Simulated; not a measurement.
TiO, response to strain

The reference is TiO (space group C2/m, No. 12).

```
TiO
1.0
    4.60386    -2.06169     0.00000
    4.60386     2.06169     0.00000
   -1.71751     0.00000     5.49664
Ti O
5 5
Direct
  0.65216   0.65216   0.32404
  0.34784   0.34784   0.67596
  0.66487   0.66487   0.83042
  0.33513   0.33513   0.16958
  0.00000   0.00000   0.50000
  0.50000   0.50000   0.00000
  0.83059   0.83059   0.16809
  0.16941   0.16941   0.83191
  0.83075   0.83075   0.65839
  0.16925   0.16925   0.34161
```

Cartesian axes are those of the cell as printed.

Strains are applied to the cell and any free atomic positions relax; under biaxial strain the out-of-plane vector relaxes too.

Calculations: PBEsol, without spin-orbit coupling.

Notes on the quantities. pressure: mean of the normal stresses, compression positive.

```tsv
case	volume per atom	pressure
base	10.43 Å³	0.0 GPa
biaxial strain +4.44 %, plane normal [001], relaxed out of plane	11.01 Å³	-10.1 GPa
isotropic strain −1.76 %	9.89 Å³	…
uniaxial strain ε_yy = −1.42 %	10.29 Å³	3.5 GPa
```

Question: What belongs in the blanks?

Answer: 
- isotropic strain −1.76 %, pressure: 12.6 GPa

Without a gap, meshes like the base's 12×12×8 leave anisotropic stresses uncertain by several tenths of a GPa, and small strain energies with them. Stability against distortions was not tested. No Hubbard U is applied, and correlation can decide whether such a compound is a metal. The final runs are not spin-polarised.
